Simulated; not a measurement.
BaTiO3: response to strain

Start from BaTiO₃ (space group P4mm, No. 99; a = 3.972 Å, c = 4.113 Å). Axes: x, y, z lie along a, b, c of the conventional cell.

Strains are applied to the cell and any free atomic positions relax; under biaxial strain the out-of-plane vector relaxes too; under stress the whole cell relaxes.

Method: r2SCAN (PAW, no spin-orbit coupling).

Candidates:
(a) isotropic strain +3.88 %
(b) biaxial strain +4.12 %, plane normal [001], relaxed out of plane
(c) biaxial strain −0.74 %, plane normal [001], relaxed out of plane
(d) uniaxial stress, 1 GPa compression along z

Notes on the quantities. energy relative to the base: free energy F.

Question: Order them by energy relative to the base, lowest first.

Answer: (d) uniaxial stress, 1 GPa compression along z (+0.4 meV/atom), (c) biaxial strain −0.74 %, plane normal [001], relaxed out of plane (+1.3 meV/atom), (b) biaxial strain +4.12 %, plane normal [001], relaxed out of plane (+37 meV/atom), (a) isotropic strain +3.88 % (+68 meV/atom)

All cells kept the P4mm symmetry, with the polarisation along z. Under biaxial tension BaTiO₃ tends to turn its polarisation into the plane, which would lower the energy of (b); such states were not tried. The final runs are not spin-polarised.
